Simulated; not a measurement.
The reference is WSe₂ (space group P6_3/mmc, No. 194; a = 3.2305 Å, c = 12.4111 Å; layered, stacked along the Cartesian z axis). Axes: x lies along a and z along c of the hexagonal cell.

Calculations: PBEsol-D3(BJ) (PAW; 420 eV plane waves; scalar-relativistic without spin-orbit coupling).

For the base:

- Shortest interatomic distance = 2.511 Å
- Valence-band top at Γ = 0.00, -0.78, -1.48 eV

The change: the cell is compressed by 0.60 % along x with no lateral relaxation, atoms relaxed at fixed cell.

How does this affect the shortest interatomic distance?

The shortest interatomic distance decreases by 0.003 Å to 2.508 Å.

What does the calculation give for the stress after the change?

The stress (xx, yy, zz, yz, xz, xy; compression positive) amounts to (1.40, 0.24, 0.13, 0.00, 0.00, 0.00) GPa.

Estimate the effect on the valence-band top at Γ.

The valence-band top at Γ (three highest levels, from the VBM) becomes 0.00, -0.78, -1.41 eV (base: 0.00, -0.78, -1.48 eV).

Spin-orbit coupling, missing from the scalar runs, can matter with W. The cells carry an imposed strain or load. Stability against distortions was not tested.
